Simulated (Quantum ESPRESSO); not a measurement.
How a calculation on MoPd3 (R-3m, 4 atoms in the cell) responds to its settings

```
MoPd3
1.0
    1.35233     0.78077     8.85423
   -1.35233     0.78077     8.85423
    0.00000    -1.56154     8.85423
Mo Pd
1 3
Direct
  0.00000   0.00000   0.00000
  0.25194   0.25194   0.25194
  0.74806   0.74806   0.74806
  0.50000   0.50000   0.50000
```

Base run A: Quantum ESPRESSO 7.5 with PBEsol, GBRV 1.5 ultrasoft (PBESOL) pseudopotentials, self-consistent single point.

Its settings: ecutwfc = 40 Ry; ecutrho = 320 Ry; occupations = smearing; smearing = gaussian; degauss = 0.0036749 Ry; potentials = {Mo: mo_pbesol_v1.uspp.F.UPF, Pd: pd_pbesol_v1.4.uspp.F.UPF}; K_POINTS = automatic 9 9 9 0 0 0; conv_thr = 1e-10 Ry.

The starting cell comes from a database of computed structures (which also holds hypothetical and non-ambient phases and stackings), without a prior relaxation at this level. Its lattice was rescaled by a random factor within 2.5 % of one. Spin polarisation is off. In the base run, with a pressure of about 12 GPa the cell is away from its equilibrium volume at this level.

ΔF is the free energy per atom less that of run A. All runs use the same 9 × 9 × 9 k-mesh, which was not converged for each smearing. It is coarse for the narrow smearing of run A, so part of the changes in force and stress against A can come from k-point sampling rather than from the smearing itself.

```csv
run,"degauss, smearing",ΔF (meV/atom),pressure (GPa),largest force (eV/Å),TS (meV/atom)
A,"0.0036749 Ry, gaussian",0.00,11.73,0.234,1.6
B,"0.0147 Ry, gaussian",-8.7,11.81,0.268,16.8
C,"0.02205 Ry, gaussian",-18.8,11.95,0.278,35.2
D,"0.0036749 Ry, fermi-dirac",-3.5,11.75,0.254,7.5
E,"0.0147 Ry, fermi-dirac",-53.2,12.53,0.318,106.1
```

Run D against A: The free energy goes down by 3.5 meV/atom, the pressure stays near 11.75 GPa while the zz stress (positive for compression) goes from 11.62 to 12.06 GPa and the largest force goes from 0.234 to 0.254 eV/Å.

Run E against A: The free energy falls by 53.2 meV/atom, the pressure goes from 11.73 to 12.53 GPa and the largest force goes from 0.234 to 0.318 eV/Å.

Run C against A: The free energy goes down by 18.8 meV/atom, the pressure goes from 11.73 to 11.95 GPa and the largest force goes from 0.234 to 0.278 eV/Å.
